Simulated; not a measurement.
Rh3Ta (0 0 1) on silicon (0 0 1) (film strained to the substrate, faces as cut)

A periodic stack without vacuum, Rh3Ta (0 0 1) on silicon (0 0 1) (film strained to the substrate, faces as cut): substrate slab Si12, film Ta3Rh7, surface cells [[1, 0], [1, 1]] and [[0, 1], [-1, 0]], film strained by -0.6 and -0.6 %, faces Si/Si and RhTa/RhTa as cut (like faces can put a slab off its formula).

The start was prepared with a machine-learned potential, and the result is one local minimum, with the in-plane cell held and forces under 0.04 eV/Å; the film can end far from its bulk form.

Values marked by level come from PBE (plane waves to 420 eV, PAW); r2SCAN (plane waves to 500 eV, PAW). Geometries and values that name no level are of the first. Spin–orbit coupling is left out; the runs are not spin-polarised; PBE gaps are too small against experiment. Its k-point mesh 8×8×1, Fermi–Dirac width 0.05 eV.

```
Quantity                                                                                   Result
--------------------------------------------------------------------------------  ---------------
interface area                                                                            15.0 Å²
period                                                                                    26.19 Å
gaps between the outermost planes at the two interfaces                           1.61 and 1.61 Å
Rh–Si contacts across the interfaces within 1.22 times the sum of covalent radii   6, mean 2.66 Å
Si–Ta contacts across the interfaces within 1.22 times the sum of covalent radii   4, mean 2.68 Å
hole barrier (PBE)                                                                        0.30 eV
electron barrier (PBE)                                                                    0.31 eV
hole barrier (r2SCAN on the PBE geometry)                                                 0.36 eV
electron barrier (r2SCAN on the PBE geometry)                                             0.44 eV
```

```xyz
22
Lattice="3.8681 0.0000 0.0902 0.0000 3.8679 0.0006 -0.6098 1.9380 26.1872" Properties=species:S:1:pos:R:3 pbc="T T T"
Si    -0.0827     3.8706     2.1319
Si     1.8822     3.8603     0.8492
Si     1.7884     1.9356     4.8868
Si    -0.1138     1.9361     3.4778
Si    -0.2092     3.8692     7.5775
Si     1.7567     3.8691     6.2551
Si     1.6612     1.9352    10.3558
Si    -0.2410     1.9351     8.9432
Si    -0.3363     3.8681    13.0429
Si     1.6295     3.8687    11.7241
Si     1.5352     1.9441    15.7618
Si    -0.3679     1.9337    14.3887
Ta     1.4924     3.8719    17.6160
Rh     3.4318     1.9375    17.4150
Ta     1.4042     3.8712    21.3989
Rh     3.3853     3.8712    19.4130
Rh     1.4493     1.9377    19.4496
Rh     3.3379     1.9373    21.4443
Ta     1.3156     3.8705    25.1819
Rh     3.2905     3.8713    23.4759
Rh     1.3584     1.9369    23.3486
Rh     3.2440     1.9371    25.4735
```
